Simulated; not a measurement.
A periodic model of liquid or glassy (it is in mid-quench) Ge30S30: The frame is taken from the quench, at a set temperature of 1015 K (mean kinetic temperature of the ramp that ends there 1065 K), run with the CHGNet potential and a short-range wall. The volume is set by the preparation, not predicted. It is a model cell: composition and starting density were chosen by hand, and all elements were melted together. Levels lie close to the Fermi energy in this frame, and no moments were tried. The stretch lasted under a few ps.

```
GeS
1.0
   11.50348     0.00000     0.00000
    0.00000    11.50348     0.00000
    0.00000     0.00000    11.50348
Ge S
30 30
Direct
  0.49533   0.83611   0.15569
  0.07078   0.92127   0.30202
  0.93854   0.94901   0.97393
  0.67653   0.94739   0.86936
  0.18079   0.61810   0.79075
  0.83058   0.20977   0.79138
  0.82216   0.98929   0.65674
  0.21513   0.20861   0.13674
  0.65261   0.98233   0.34295
  0.12961   0.03790   0.69109
  0.68137   0.44063   0.45397
  0.49796   0.61149   0.83686
  0.39735   0.13640   0.28259
  0.68978   0.53682   0.16684
  0.39070   0.51849   0.24812
  0.88353   0.26357   0.09541
  0.97180   0.19185   0.46801
  0.55135   0.25529   0.00861
  0.76228   0.48248   0.94604
  0.80937   0.65908   0.34496
  0.32266   0.04721   0.87504
  0.43939   0.94346   0.59137
  0.35115   0.79174   0.45715
  0.48867   0.32243   0.37660
  0.90086   0.50339   0.69859
  0.06709   0.83107   0.66116
  0.28515   0.25664   0.66350
  0.97118   0.52637   0.38963
  0.23461   0.62060   0.53392
  0.22447   0.80332   0.02161
  0.68980   0.64346   0.88090
  0.32524   0.23778   0.95778
  0.52502   0.49909   0.08094
  0.25155   0.86520   0.70483
  0.03257   0.22981   0.23144
  0.04156   0.47702   0.81896
  0.32039   0.46602   0.69815
  0.19006   0.13883   0.49632
  0.04790   0.79403   0.95864
  0.68666   0.34113   0.27840
  0.43083   0.09149   0.72144
  0.92227   0.47027   0.07762
  0.50721   0.82294   0.90997
  0.00764   0.70815   0.44315
  0.43138   0.60273   0.48796
  0.77425   0.62387   0.52146
  0.88963   0.93721   0.16097
  0.25985   0.61137   0.97833
  0.63533   0.88085   0.66854
  0.56577   0.81125   0.37995
  0.87712   0.02339   0.47429
  0.30369   0.35938   0.35618
  0.19161   0.02177   0.18154
  0.02203   0.12970   0.90566
  0.55316   0.10008   0.46040
  0.76314   0.29056   0.58191
  0.61820   0.32564   0.83802
  0.54177   0.03126   0.12954
  0.01967   0.42327   0.55360
  0.30451   0.73870   0.24287
```

Calculation: PBE, scalar-relativistic without spin-orbit coupling (plane waves to 420 eV, PAW). Sampling: one k-point at (1/4, 1/4, 1/4); Fermi-Dirac width 0.1 eV; no spin polarisation. One k-point is coarse where levels lie close to the Fermi energy, as here: forces can move by some tenths of an eV/Å on a denser mesh.

Q: What static pressure (without the ions' kinetic part) does the frame have on this sampling and cutoff?

A: 1.87 GPa

Q: Give the forces on the atoms.

A: 
```json
[
 {"atom": "Ge1", "Fx": "0.08", "Fy": "-0.89", "Fz": "-0.18"},
 {"atom": "Ge2", "Fx": "-1.00", "Fy": "0.00", "Fz": "-0.24"},
 {"atom": "Ge3", "Fx": "-0.96", "Fy": "0.92", "Fz": "-0.17"},
 {"atom": "Ge4", "Fx": "-0.69", "Fy": "-0.37", "Fz": "-0.33"},
 {"atom": "Ge5", "Fx": "0.23", "Fy": "-0.69", "Fz": "-0.12"},
 {"atom": "Ge6", "Fx": "-0.38", "Fy": "0.30", "Fz": "-0.49"},
 {"atom": "Ge7", "Fx": "-0.37", "Fy": "-0.01", "Fz": "0.79"},
 {"atom": "Ge8", "Fx": "0.16", "Fy": "0.76", "Fz": "0.47"},
 {"atom": "Ge9", "Fx": "0.96", "Fy": "0.07", "Fz": "-1.06"},
 {"atom": "Ge10", "Fx": "0.64", "Fy": "1.35", "Fz": "0.05"},
 {"atom": "Ge11", "Fx": "-0.78", "Fy": "-0.87", "Fz": "1.58"},
 {"atom": "Ge12", "Fx": "-0.59", "Fy": "0.35", "Fz": "0.61"},
 {"atom": "Ge13", "Fx": "0.34", "Fy": "-0.59", "Fz": "-0.20"},
 {"atom": "Ge14", "Fx": "1.03", "Fy": "-0.51", "Fz": "0.75"},
 {"atom": "Ge15", "Fx": "-0.22", "Fy": "1.38", "Fz": "0.29"},
 {"atom": "Ge16", "Fx": "0.12", "Fy": "0.06", "Fz": "0.24"},
 {"atom": "Ge17", "Fx": "0.57", "Fy": "1.86", "Fz": "-0.46"},
 {"atom": "Ge18", "Fx": "-0.59", "Fy": "0.46", "Fz": "0.54"},
 {"atom": "Ge19", "Fx": "0.03", "Fy": "-1.18", "Fz": "0.19"},
 {"atom": "Ge20", "Fx": "0.05", "Fy": "1.98", "Fz": "-2.46"},
 {"atom": "Ge21", "Fx": "-1.08", "Fy": "-0.70", "Fz": "0.77"},
 {"atom": "Ge22", "Fx": "1.34", "Fy": "0.58", "Fz": "0.10"},
 {"atom": "Ge23", "Fx": "0.61", "Fy": "-0.04", "Fz": "-1.91"},
 {"atom": "Ge24", "Fx": "1.57", "Fy": "-0.32", "Fz": "1.24"},
 {"atom": "Ge25", "Fx": "-1.21", "Fy": "-0.31", "Fz": "-0.77"},
 {"atom": "Ge26", "Fx": "-1.47", "Fy": "-1.30", "Fz": "0.13"},
 {"atom": "Ge27", "Fx": "-0.46", "Fy": "-0.16", "Fz": "0.32"},
 {"atom": "Ge28", "Fx": "0.74", "Fy": "-1.54", "Fz": "0.11"},
 {"atom": "Ge29", "Fx": "-0.21", "Fy": "-1.58", "Fz": "0.91"},
 {"atom": "Ge30", "Fx": "2.21", "Fy": "0.65", "Fz": "0.89"},
 {"atom": "S31", "Fx": "1.20", "Fy": "1.18", "Fz": "-0.33"},
 {"atom": "S32", "Fx": "0.50", "Fy": "0.28", "Fz": "-0.55"},
 {"atom": "S33", "Fx": "-1.64", "Fy": "-0.76", "Fz": "-0.88"},
 {"atom": "S34", "Fx": "0.82", "Fy": "0.15", "Fz": "0.17"},
 {"atom": "S35", "Fx": "-0.97", "Fy": "0.92", "Fz": "0.16"},
 {"atom": "S36", "Fx": "0.84", "Fy": "-0.39", "Fz": "1.43"},
 {"atom": "S37", "Fx": "-0.45", "Fy": "0.44", "Fz": "-0.20"},
 {"atom": "S38", "Fx": "-0.26", "Fy": "-0.51", "Fz": "0.43"},
 {"atom": "S39", "Fx": "-1.24", "Fy": "-1.01", "Fz": "-1.01"},
 {"atom": "S40", "Fx": "1.26", "Fy": "0.46", "Fz": "-1.47"},
 {"atom": "S41", "Fx": "1.24", "Fy": "1.53", "Fz": "-0.33"},
 {"atom": "S42", "Fx": "-0.24", "Fy": "-0.33", "Fz": "-0.25"},
 {"atom": "S43", "Fx": "-0.01", "Fy": "0.16", "Fz": "0.21"},
 {"atom": "S44", "Fx": "0.86", "Fy": "1.11", "Fz": "-0.28"},
 {"atom": "S45", "Fx": "0.15", "Fy": "0.29", "Fz": "-0.31"},
 {"atom": "S46", "Fx": "-1.31", "Fy": "-0.96", "Fz": "1.95"},
 {"atom": "S47", "Fx": "0.44", "Fy": "0.11", "Fz": "0.87"},
 {"atom": "S48", "Fx": "0.24", "Fy": "-0.36", "Fz": "-0.49"},
 {"atom": "S49", "Fx": "0.91", "Fy": "0.33", "Fz": "0.13"},
 {"atom": "S50", "Fx": "-0.38", "Fy": "-0.45", "Fz": "-0.32"},
 {"atom": "S51", "Fx": "-0.52", "Fy": "-1.62", "Fz": "-0.57"},
 {"atom": "S52", "Fx": "-1.89", "Fy": "0.57", "Fz": "-0.49"},
 {"atom": "S53", "Fx": "1.07", "Fy": "-1.36", "Fz": "-0.54"},
 {"atom": "S54", "Fx": "-0.69", "Fy": "-0.34", "Fz": "0.17"},
 {"atom": "S55", "Fx": "-1.30", "Fy": "-0.02", "Fz": "0.82"},
 {"atom": "S56", "Fx": "0.36", "Fy": "0.13", "Fz": "0.02"},
 {"atom": "S57", "Fx": "0.51", "Fy": "-0.09", "Fz": "-0.02"},
 {"atom": "S58", "Fx": "-0.41", "Fy": "0.29", "Fz": "0.79"},
 {"atom": "S59", "Fx": "0.59", "Fy": "0.32", "Fz": "-0.70"},
 {"atom": "S60", "Fx": "-0.35", "Fy": "0.29", "Fz": "-0.01"}
]
```
(forces in eV/Å)
